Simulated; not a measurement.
```yaml
crystal:
  lattice:
    - [8.21063, 0.00000, 0.00000]
    - [0.00000, 8.21063, 0.00000]
    - [0.00000, 0.00000, 8.21063]
  atoms:
    - { symbol: Sc, position: [0.00000, 0.00000, 0.00000] }
    - { symbol: Sc, position: [0.00000, 0.00000, 0.50000] }
    - { symbol: Zr, position: [0.00000, 0.50000, 0.00000] }
    - { symbol: Sc, position: [0.00000, 0.50000, 0.50000] }
    - { symbol: Sc, position: [0.50000, 0.00000, 0.00000] }
    - { symbol: Sc, position: [0.50000, 0.00000, 0.50000] }
    - { symbol: Sc, position: [0.50000, 0.50000, 0.00000] }
    - { symbol: Sc, position: [0.50000, 0.50000, 0.50000] }
    - { symbol: Al, position: [0.25020, 0.00000, 0.25020] }
    - { symbol: Al, position: [0.25020, 0.00000, 0.74980] }
    - { symbol: Al, position: [0.25055, 0.50000, 0.25055] }
    - { symbol: Al, position: [0.25055, 0.50000, 0.74945] }
    - { symbol: Al, position: [0.74980, 0.00000, 0.25020] }
    - { symbol: Al, position: [0.74980, 0.00000, 0.74980] }
    - { symbol: Al, position: [0.74945, 0.50000, 0.25055] }
    - { symbol: Al, position: [0.74945, 0.50000, 0.74945] }
    - { symbol: Al, position: [0.00000, 0.24945, 0.25055] }
    - { symbol: Al, position: [0.00000, 0.24945, 0.74945] }
    - { symbol: Al, position: [0.00000, 0.75055, 0.25055] }
    - { symbol: Al, position: [0.00000, 0.75055, 0.74945] }
    - { symbol: Al, position: [0.50000, 0.24980, 0.25020] }
    - { symbol: Al, position: [0.50000, 0.24980, 0.74980] }
    - { symbol: Al, position: [0.50000, 0.75020, 0.25020] }
    - { symbol: Al, position: [0.50000, 0.75020, 0.74980] }
    - { symbol: Al, position: [0.25055, 0.24945, 0.00000] }
    - { symbol: Al, position: [0.25020, 0.24980, 0.50000] }
    - { symbol: Al, position: [0.25055, 0.75055, 0.00000] }
    - { symbol: Al, position: [0.25020, 0.75020, 0.50000] }
    - { symbol: Al, position: [0.74945, 0.24945, 0.00000] }
    - { symbol: Al, position: [0.74980, 0.24980, 0.50000] }
    - { symbol: Al, position: [0.74945, 0.75055, 0.00000] }
    - { symbol: Al, position: [0.74980, 0.75020, 0.50000] }
```

The mixing enthalpy is taken against the end members in the Cu3Au (L1_2) type type (which need not be the stable form of Al3Sc and Al3Zr), relaxed in the same cell and mesh.

Level of theory: PBE (plane waves to 420 eV, PAW). Scalar-relativistic, without spin–orbit coupling. Its k-point mesh 4×4×4, Fermi–Dirac width 0.05 eV.

Q: Read the composition, order, volume and bond lengths off the relaxed alloy cell above, and give its mixing enthalpy.

A: A 32-atom cell of (Sc,Zr)Al3 started in the Cu3Au (L1_2) type structure, site fractions Sc 0.875, Zr 0.125, short-range order -0.14 in the first shell of the mixed sites (0 is random, a negative value favours unlike neighbours), space group Pm-3m at the end, an ordered arrangement that its symmetry holds.
* **volume per atom**: 17.30 Å³
* **Al–Sc bonds**: 2.902 Å on average, from 2.897 to 2.905 (84)
* **Al–Zr bonds**: 2.909 Å on average, from 2.909 to 2.909 (12)
* **mixing enthalpy per site of the mixed sublattice**: -12 meV
* **departure of the mean lattice parameter from Vegard's line**: under 0.15 %, inside the noise of the relaxations
